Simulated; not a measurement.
TMA on different surfaces

These are PBE-D3(BJ) (plane waves to 420 eV, PAW) values and carry that method's errors. Electronic energies at 0 K: ends relaxed, saddle points by climbing-image NEB or a search from the band's top, no zero-point energy. Cells are small and meshes coarse, so shifts of a tenth of an eV or more with better settings are possible. Spin is allowed only where an open shell was expected (on metallic slabs mostly not); no spin-orbit coupling or Hubbard U; saddle order mostly unchecked; each end was relaxed from one prepared geometry.

```json
[
 {"surface": "Si(100)-2x1:H with one OH", "step": "TMA exchanges a ligand with a surface O-H group and alkane forms"},
 {"surface": "Si(100)-2x1:H", "step": "TMA exchanges a ligand with a surface Si-H group and alkane forms"},
 {"surface": "Si(111):H with one OH", "step": "TMA exchanges a ligand with a surface O-H group and alkane forms"},
 {"surface": "beta-cristobalite SiO2(111) with single silanols", "step": "TMA exchanges a ligand with a surface O-H group and alkane forms"}
]
```

**Question.** On which of these surfaces is the step easiest, and on which hardest? Give all barriers, counted from the adsorbed TMA and not from the free molecule.

**Answer.** Easiest on Si(111):H with one OH (0.18 eV), hardest on Si(100)-2x1:H (0.80 eV).
| surface | adsorption (eV) | reaction energy (eV) | barrier (eV) |
|---|---|---|---|
| Si(100)-2x1:H with one OH | -1.02 | -1.13 | 0.38 |
| Si(100)-2x1:H | -0.56 | -0.49 | 0.80 |
| Si(111):H with one OH | -0.83 | -1.33 | 0.18 |
| beta-cristobalite SiO2(111) with single silanols | -1.20 | -0.95 | 0.49 |

Here TMA is trimethylaluminium monomer, Al(CH3)3. Reaction energies also count from the adsorbed TMA, with the methane formed still in the cell. The cristobalite slab is an idealised model of a hydroxylated silica surface, not a relaxed bulk phase.
